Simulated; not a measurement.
The parent structure is Ni in the hcp (Mg type) structure (space group P6_3/mmc, No. 194; a = 2.4500 Å, c = 4.0145 Å; ferromagnetic; relaxed with 0.1 eV smearing).

Method: PBEsol (PAW; 420 eV plane waves; spin-orbit coupling left out), earlier PAW set.

For the base:

```
Quantity                    Result
-------------------  -------------
Magnetic state       ferromagnetic
Largest site moment        0.65 μB
Pressure                   0.0 GPa
Band gap                      zero
```

Perturbation: every lattice vector is stretched by 0.27 %; the atoms relax in the strained cell.

Problem. What happens to the energy relative to the base, magnetic state, largest site moment, pressure and band gap?

Solution. The energy increases by 0.5 meV/atom; the magnetic state remains ferromagnetic; the largest site moment is nearly the same (0.65 μB against 0.66 μB); the pressure (mean of the normal stresses, compression positive) goes from zero to -1.8 GPa; the band gap remains zero.

The magnetic state is the one reached from the starting moments; the real material's order can differ, and small cells can't hold many antiferromagnetic ones. Whether these cells are dynamically stable was not tested. This is not the structure that Ni has at room temperature and ambient pressure.
